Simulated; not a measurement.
A (0001) superlattice of 5 layers of ZnS and 9 of CdS (both in the wurtzite type), in-plane lattice that of ZnS; the cell holds Zn5S14Cd9 (ZnS held in this type, which need not be the stable form). The layers are 15.8 Å (ZnS) and 32.9 Å (CdS) thick, and the averaged potential energy of an electron has a slope of +6.0 MV/cm × e in ZnS.

Computed with PBE (plane waves to 420 eV, PAW). Scalar-relativistic, without spin–orbit coupling. Its k-point mesh 9×9×1, Fermi–Dirac width 0.01 eV.

Question: What slope does periodicity ask of CdS, and what drop builds up across ZnS?

Answer: The potential must return over a period, so the slope in CdS is −(+6.0) × 15.8 / 32.9 = -2.9 MV/cm × e if the steps at the two interfaces cancel; the supercell shows -2.8. The drop across ZnS is 0.94 eV.
